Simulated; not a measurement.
## How far PBE-D3(BJ) and r2SCAN+rVV10 part for Ta2N, N → O

Consider Ta$_{2}$N in the anti-CdI2 type structure (space group P-3m1, No. 164; a = 3.075 Å, c = 4.852 Å).

(Cell as relaxed with PBE-D3(BJ).)

Levels (PAW, earlier PAW set): PBE-D3(BJ) (420 eV, no spin-orbit coupling); r2SCAN+rVV10 (500 eV, spin-orbit coupling left out).

Each level relaxes its own structure.

| base | PBE-D3(BJ) | r2SCAN+rVV10 |
|---|---|---|
| volume per atom | 13.24 Å³ | 13.26 Å³ |
| lattice parameter a | 3.075 Å | 3.066 Å |
| band gap | zero | zero |

One thing is altered: full substitution N → O, then cell and atoms are relaxed.

| quantity | PBE-D3(BJ) | r2SCAN+rVV10 |
|---|---|---|
| volume per atom | 13.39 Å³ | ? |
| c/a ratio | 1.956 | ? |

Predict the r2SCAN+rVV10 column.


- volume per atom, r2SCAN+rVV10: 13.36 Å³
- c/a ratio, r2SCAN+rVV10: 1.963

PBE-D3(BJ)'s volume per atom lies 0.03 Å³ above r2SCAN+rVV10's (0.2 %); PBE-D3(BJ)'s c/a ratio lies 0.0064 below r2SCAN+rVV10's. Neither level is exact; r2SCAN+rVV10 is the comparison here, not a measurement.

Whether these cells are dynamically stable was not tested. As relaxed here, Ta2O is a hypothetical phase, not in the database extracts checked. The final runs are not spin-polarised. An odd electron count without spin: Ta2N. Ta2O changed shape or symmetry markedly on relaxing and may have left the parent's structure type.
